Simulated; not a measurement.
For BN (P6₃/mmc, No. 194, 4 atoms in the cell; start mp-7991; a hypothetical stacking of flat layers with N directly over N and B over ring centres, not ordinary h-BN, where B sits over N), LDA (PAW) gives:

```
Quantity                         Result
------------------------------  -------
equilibrium lattice constant a  2.488 Å
lattice parameter c             7.087 Å
```

**Question.** What does r²SCAN+rVV10 (PAW) give for the same quantities?

**Answer.** 
- lattice constant a: 2.499 Å (goes up by 0.4 %)
- lattice parameter c: 7.004 Å (decreases by 1.2 %)

Changes are worked out from the printed values.

Unless a cell is named, each level is at its own relaxed cell (LDA 9.50, r²SCAN+rVV10 9.47 Å³/atom).

Caveats: the relaxation could not lower the start's symmetry, so the cell can be a saddle point above a distorted one (LDA, r²SCAN+rVV10). The program's density-functional and Hartree–Fock values are scalar-relativistic unless marked +SOC, with PAW data made under PBE.

A start named mp-… is a Materials Project structure, which need not be a measured phase.
